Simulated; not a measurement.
System: chalcopyrite LiInTe2. Method: PBE-D3(BJ) (PAW).

Numerical settings: plane-wave cutoff 520 eV, 8×8×8 k mesh, Fermi–Dirac smearing 0.01 eV, scalar-relativistic PAW data made under PBE.

On both sides of the equilibrium volume: at 31.342 Å³/atom the pressure is 0.59 GPa and the direct gap at Γ 1.575 eV; at 32.621 Å³/atom they are -0.53 GPa and 1.486 eV. The fitted bulk modulus is 27.9 GPa.

Work out the volume deformation potential of this gap and its pressure coefficient, in two ways.

a_V = dE_g/d ln V = (1.486 − 1.575)/ln(32.621/31.342) = -2.23 eV. Since dP = −B d ln V, dE_g/dP = −a_V/B = 80 meV/GPa. Straight from the pressures: (1.575 − 1.486)/(0.59 − (-0.53)) = 79 meV/GPa. At this level and over this range the gap at Γ widens under pressure.

Spin–orbit coupling is not included; with these elements it can move the gap by several tenths of an eV or more.

Note: the bulk modulus comes from volumes at which shape and atoms were relaxed.

The program is a first-principles code.
